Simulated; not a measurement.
A geometry from early in the relaxation of a constructed model of the (111) surface of fcc Cu, (√3x√3)R30° surface alloy, Ge on one Cu site of the top plane (bottom of the slab: a bare face, its two planes held).

```yaml
crystal:
  lattice:
    - [3.85020, 2.22291, 0.00000]
    - [-3.85020, 2.22291, 0.00000]
    - [0.00000, 0.00000, 26.50000]
  atoms:
    - { symbol: Cu, position: [0.00000, 0.66667, 0.30274] }
    - { symbol: Cu, position: [0.33333, 0.33333, 0.30274] }
    - { symbol: Cu, position: [0.66667, 0.00000, 0.30274] }
    - { symbol: Cu, position: [0.00000, 0.33333, 0.38182] }
    - { symbol: Cu, position: [0.33333, 0.00000, 0.38182] }
    - { symbol: Cu, position: [0.66667, 0.66667, 0.38182] }
    - { symbol: Cu, position: [0.00000, 0.00000, 0.46091] }
    - { symbol: Cu, position: [0.33333, 0.66667, 0.46091] }
    - { symbol: Cu, position: [0.66667, 0.33333, 0.46091] }
    - { symbol: Cu, position: [0.00000, 0.66667, 0.54000] }
    - { symbol: Cu, position: [0.33333, 0.33333, 0.54000] }
    - { symbol: Cu, position: [0.66667, 0.00000, 0.54000] }
    - { symbol: Cu, position: [0.00000, 0.33333, 0.61908] }
    - { symbol: Cu, position: [0.33333, 0.00000, 0.61908] }
    - { symbol: Cu, position: [0.66667, 0.66667, 0.61908] }
    - { symbol: Ge, position: [0.00000, 0.00000, 0.69726] }
    - { symbol: Cu, position: [0.33333, 0.66667, 0.69726] }
    - { symbol: Cu, position: [0.66667, 0.33333, 0.69726] }
```

Set-up: 18 atoms, 10.5 Å thick at the start with caps and adatoms (thin: gaps and levels are the slab's own); mesh 10x10x1; 0.1 eV smearing; dipole correction on; one frame; held to the start's symmetry, so lower structures may exist; no spin, no spin-orbit, no U.

Problem. Which of the free atoms feel forces over three tenths of the largest in PBE, and what are they? Held atoms (counted from 1): 1, 2, 3, 4, 5, 6.

Solution. 

```
atom  Fx (eV/Å)     Fy     Fz
----  ---------  -----  -----
Ge16       0.00   0.00   0.66
Cu13      -0.01   0.01  -0.41
Cu14       0.01   0.01  -0.41
Cu15       0.00  -0.01  -0.41
Cu17       0.00   0.00   0.27
Cu18       0.00   0.00   0.27
```
